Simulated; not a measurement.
Start from AlAs in the wurtzite structure (space group P6_3mc, No. 186; a = 4.003 Å, c = 6.581 Å; a model cell, its experimental status unchecked).

Levels (PAW): PBEsol (420 eV, spin-orbit coupling left out); HSE06 (420 eV, no SOC).

The geometry is relaxed with PBEsol.

PBEsol lowest conduction level above the VBM at special points: M 1.66 eV; Γ 1.72 eV; L 1.86 eV

Q: What does HSE06 give at this geometry for the lowest conduction level above the VBM at special points?

A: The lowest conduction level above the VBM at special points changes from M 1.66 eV; Γ 1.72 eV; L 1.86 eV to M 2.41 eV; Γ 2.54 eV; L 2.63 eV.

Single points use the geometry relaxed with PBEsol. HSE06 gaps are upper bounds (no full band path). The levels and masses belong to the bands next to the band gap. No phonon test of stability was made. This is not the structure that AlAs has at room temperature and ambient pressure.
